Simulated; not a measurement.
The reference is MoTe₂ (space group P6_3/mmc, No. 194; a = 3.497 Å, c = 13.696 Å; layered, stacked along the Cartesian z axis). Axes: x lies along a and z along c of the hexagonal cell.

All numbers come from an electronic-structure code, PBE-D3(BJ), PAW, cutoff 420 eV, no SOC.

One thing is altered: the cell is compressed by 2.40 % along x with no lateral relaxation; the atoms relax in the strained cell.

Problem. Predict the stress tensor and what it implies for the stiffness.

Solution. Stress of the strained cell less that of the base (GPa, compression positive):
```
   3.60    0.00    0.00
   0.00    0.71    0.00
   0.00    0.00    0.40
```

Then −Δσ_ii/ε with ε = -0.0240 gives secant stiffness values (nonlinear terms included at this strain): C11 ≈ 150 GPa, C12 ≈ 30 GPa and C13 ≈ 17 GPa.

As a check, the harmonic strain energy −½ V₀ Δσ:ε is 6.5 meV/atom; the computed energy rise is 6.3 meV/atom.

Stability against distortions was not tested. The D3 term's C6 switches between coordination references near this geometry, which can add small steps to energies.
